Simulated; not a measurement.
Take AlP in the zinc blende structure (space group F-43m, No. 216) as the base.

```xyz
2
Lattice="0.0000 2.7393 2.7393 2.7393 0.0000 2.7393 2.7393 2.7393 0.0000" Properties=species:S:1:pos:R:3 pbc="T T T"
P      1.3697     1.3697     1.3697
Al     0.0000     0.0000     0.0000
```

Level of theory: Kohn–Sham DFT with the r2SCAN functional, run with PAW and 500 eV plane waves, no spin-orbit coupling.

Before the change:

| Item | Result |
|---|---|
| Band gap | 1.93 eV |
| Electron mass | 0.76 mₑ along k, 0.25 mₑ across (at X) |
| Hole mass | 0.22, 0.54, 0.54 mₑ (at Γ) |

Modification: cell and atoms relaxed at a pressure of 9 GPa.

Q: How does this affect the band gap, electron mass and hole mass?

A: The band gap drops by 0.17 eV, from 1.93 eV to 1.76 eV; the electron mass becomes 0.70 mₑ along k, 0.24 mₑ across (at X) (base: 0.76 mₑ along k, 0.25 mₑ across (at X)); the hole mass (degenerate bands, along [100]) changes from 0.22, 0.54, 0.54 mₑ (at Γ) to 0.24, 0.52, 0.52 mₑ (at Γ).

Load acts through the strain it causes; cell and atoms are relaxed under it. Masses are band curvatures over ±0.01 Å⁻¹ around the edge. Along k means along the line from Γ to the band edge. No phonon test of stability was made. Tetrahedral semiconductors of this kind turn to denser phases somewhere between about 1 and 50 GPa; those were not computed, so compressed cells here can lie past the real transition.
